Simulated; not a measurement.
The parent structure is LiNbO$_{3}$ in its high-temperature paraelectric phase (space group R-3c, No. 167), held at this symmetry; the ground state is the polar, ferroelectric R3c phase.

```xyz
10
Lattice="2.5912 1.4960 4.5492 -2.5912 1.4960 4.5492 0.0000 -2.9920 4.5492" Properties=species:S:1:pos:R:3 pbc="T T T"
Li     0.0000     0.0000    10.2357
Li     0.0000     0.0000     3.4119
Nb     0.0000     0.0000     0.0000
Nb     0.0000     0.0000     6.8238
O     -0.6240     1.4960     7.9611
O      0.6240    -1.4960     5.6865
O     -0.9836    -1.2884     7.9611
O      0.9836     1.2884     5.6865
O      1.6076    -0.2076     7.9611
O     -1.6076     0.2076     5.6865
```

Cartesian axes are those of the cell as printed.

Computed with DFT with PBEsol, PAW potentials and a 420 eV plane-wave cutoff, without spin-orbit coupling.

Base values:

The band gap is 2.55 eV.

Modification: compressive biaxial strain of 2.70 % in the plane normal to [001], as in epitaxy on a mismatched substrate; the out-of-plane cell vector and the atoms relax.

**Question.** How does this affect the band gap?

**Answer.** The band gap goes up by 0.04 eV to 2.59 eV.

**Question.** What does the calculation give for the out-of-plane strain after the change?

**Answer.** The out-of-plane strain amounts to +2.18 %.

Stability against distortions was not tested.
